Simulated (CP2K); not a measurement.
## Energy from pressure between two volumes: PbTe (I4mm, 2 atoms in the cell)

```
PbTe
1.0
    4.55421     0.00000     0.00000
    2.27710     3.94406     0.00000
    2.27710     1.31469     3.71849
Te Pb
1 1
Direct
  0.50776   0.50776   0.49224
  0.00000   0.00000   0.00000
```

Computed with PBE, GPW, DZVP-MOLOPT-SR-GTH basis, GTH-PBE potentials (GTH_POTENTIALS) run with CP2K.

Settings: CUTOFF = 960 Ry; REL_CUTOFF = 50 Ry; SMEAR/METHOD = FERMI_DIRAC; ELECTRONIC_TEMPERATURE = 580.23 K; KPOINTS/SCHEME = MONKHORST-PACK 3 3 3; XC_FUNCTIONAL = PBE; Te/BASIS_SET = DZVP-MOLOPT-SR-GTH-q6; Te/POTENTIAL = GTH-PBE-q6; Pb/BASIS_SET = DZVP-MOLOPT-SR-GTH-q4; Pb/POTENTIAL = GTH-PBE-q4. This cutoff ends a ladder whose last two steps agree within 1 meV/atom.

The second cell is the first with its lattice scaled by 0.98, at the same fractional positions.

The starting cell has typed, rounded lattice constants, without a prior relaxation at this level. Its lattice was rescaled by up to half a per cent. One atom was moved a little off its site on purpose. Values carry the incompleteness of an atom-centred basis.

| cell | volume (Å³/atom) | pressure (GPa) | F less the first cell's (meV/atom) |
|---|---|---|---|
| first | 33.3959 | 2.58 | 0.00 |
| second | 31.4319 | 6.14 | ? |

Task: Estimate the energy of the second cell from the pressures, and the bulk modulus between the two volumes.

Result: With P = −dF/dV, the trapezoid gives ΔF ≈ −(P₁ + P₂)/2 · ΔV = −(4.360 GPa) · (-1.9640 Å³) = 53.45 meV/atom (1 eV/Å³ = 160.22 GPa). The modulus at fixed fractional positions is B = −ΔP/Δln V = 59 GPa, a mean over the interval; zero pressure lies outside it, so this is not the modulus at equilibrium. P(V) is curved, so the trapezoid lies high by about |ΔV|³·B·(1 + B′)/(12·V̄²) = 1.10 meV/atom for an assumed B′ = 4, which leaves 52.35 meV/atom. The runs gave 52.31 meV/atom, a miss of 0.04 meV/atom. Cases were kept where this miss is small, so the page shows the method and is no test of it.

Left out of this page: 15 runs of the series outside the window shown, repeating another row's setting, or not comparable.
